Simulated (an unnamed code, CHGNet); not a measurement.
**SiS2 (I-42d, No. 122; start mp-7583; the high-pressure form, relaxed here at zero pressure): equilibrium volume per atom by level of theory**

No measured value is used here.

```csv
level (code),value (Å³/atom)
CHGNet-r²SCAN (CHGNet),22.67
LDA (unnamed code),20.72
PBE (unnamed code),23.21
PBEsol (unnamed code),21.71
PBE-D3(BJ) (unnamed code),21.27
```

CHGNet-r²SCAN, LDA, PBE, PBEsol, PBE-D3(BJ): the relaxation could not lower the start's symmetry, so the cell can be a saddle point above a distorted one. The unnamed code's density-functional and Hartree–Fock values are scalar-relativistic unless marked +SOC, with PAW data made under PBE.

Machine-learned potentials (CHGNet-r²SCAN) are trained on DFT data, which may include these solids.

A start named mp-… is a Materials Project structure.

The unnamed code is a program for electronic structure.
